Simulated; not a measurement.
```
CELL_PARAMETERS angstrom
      3.11736     0.00000     0.00000
     -1.55868     2.69971     0.00000
      0.00000     0.00000    53.23019
ATOMIC_POSITIONS crystal
  Al 0.00000 0.00000 0.99992
  N  0.00000 0.00000 0.03564
  Al 0.66667 0.33333 0.04727
  N  0.66667 0.33333 0.08319
  Al 0.33333 0.66667 0.09501
  N  0.33333 0.66667 0.13092
  Al 0.00000 0.00000 0.14274
  N  0.00000 0.00000 0.17865
  Al 0.66667 0.33333 0.19046
  N  0.66667 0.33333 0.22638
  Al 0.33333 0.66667 0.23819
  N  0.33333 0.66667 0.27410
  Al 0.00000 0.00000 0.28591
  N  0.00000 0.00000 0.32162
  Al 0.33333 0.66667 0.33325
  N  0.33333 0.66667 0.36897
  Al 0.00000 0.00000 0.38061
  N  0.00000 0.00000 0.41652
  Al 0.66667 0.33333 0.42834
  N  0.66667 0.33333 0.46426
  Al 0.33333 0.66667 0.47607
  N  0.33333 0.66667 0.51198
  Al 0.00000 0.00000 0.52380
  N  0.00000 0.00000 0.55971
  Al 0.66667 0.33333 0.57152
  N  0.66667 0.33333 0.60743
  Al 0.33333 0.66667 0.61924
  N  0.33333 0.66667 0.65496
  Al 0.66667 0.33333 0.66658
  N  0.66667 0.33333 0.70231
  Al 0.33333 0.66667 0.71394
  N  0.33333 0.66667 0.74986
  Al 0.00000 0.00000 0.76168
  N  0.00000 0.00000 0.79759
  Al 0.66667 0.33333 0.80940
  N  0.66667 0.33333 0.84532
  Al 0.33333 0.66667 0.85713
  N  0.33333 0.66667 0.89304
  Al 0.00000 0.00000 0.90485
  N  0.00000 0.00000 0.94076
  Al 0.66667 0.33333 0.95258
  N  0.66667 0.33333 0.98829
```

These are PBE (plane waves to 420 eV, PAW) values and carry that method's errors. Scalar-relativistic, without spin–orbit coupling; PBE gaps are too small against experiment. Its k-point mesh 9×9×1, Fermi–Dirac width 0.01 eV.

Which polytype is this, and how does it compare with the cubic form?

AlN 21R (hccccch), stacking ACBACBABACBACBCBACBAC, hexagonality 29 %, space group R3m (a stacking that need not occur in nature); -5.6 meV/atom against 3C, layer spacing over a = 0.8131 (ideal 0.8165).
